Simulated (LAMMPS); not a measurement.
Atomistic model of a symmetric tilt boundary about [1-10] in Ni (fcc), boundary plane (332) of one grain on (-3-32) of the other.

All values are model results, not measurements: classical force field (static), pair style eam, the elements' _u3.eam files (universal-3 set of Foiles, Baskes and Daw) (LAMMPS).

```
Property                                                                                                                   Result
-------------------------------------------------------------------------------------------------  ------------------------------
boundary energy (lowest found)                                                                                          1.03 J/m²
excess volume                                                                                                              0.27 Å
Σ                                                                                                                              11
rotation about the axis                                                                                                   129.5 °
disorientation (full cubic symmetry)                                                                                      50.48 °
largest excess energy of an atom                                                                                          0.28 eV
lattice constant at 0 K                                                                                                   3.520 Å
strongest segregation energy of Cu (against a site inside a grain; negative favours the boundary)                        -0.13 eV
share of sites within 7 Å that bind Cu by over 0.05 eV                                                                       13 %
cost                                                                                               around 60 core-seconds (rough)
```

Potential: the _u3.eam files of the LAMMPS distribution; the Cu file's header cites Foiles et al, Phys Rev B, 33, 7983 (1986).
